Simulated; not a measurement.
The parent structure is BaHfO3 in the cubic perovskite structure (space group Pm-3m, No. 221).

```
BaHfO3
1.0
    4.20624     0.00000     0.00000
    0.00000     4.20624     0.00000
    0.00000     0.00000     4.20624
Ba Hf O
1 1 3
Direct
  0.00000   0.00000   0.00000
  0.50000   0.50000   0.50000
  0.50000   0.00000   0.50000
  0.00000   0.50000   0.50000
  0.50000   0.50000   0.00000
```

Cartesian axes are those of the cell as printed.

Calculations: PBE, no spin-orbit coupling.

One thing is altered: the cell is stretched by 0.60 % along z with no lateral relaxation; the atoms relax in the strained cell.

Task: Predict the stress tensor and what it implies for the stiffness.

Result: Stress of the strained cell less that of the base (GPa, compression positive):
```
  -0.47    0.00    0.00
   0.00   -0.47    0.00
   0.00    0.00   -1.79
```

Then −Δσ_ii/ε with ε = 0.0060 gives relaxed-ion elastic constants: C33 ≈ 298 GPa, C13 ≈ 78 GPa and C23 ≈ 78 GPa.

Stability against distortions was not tested.
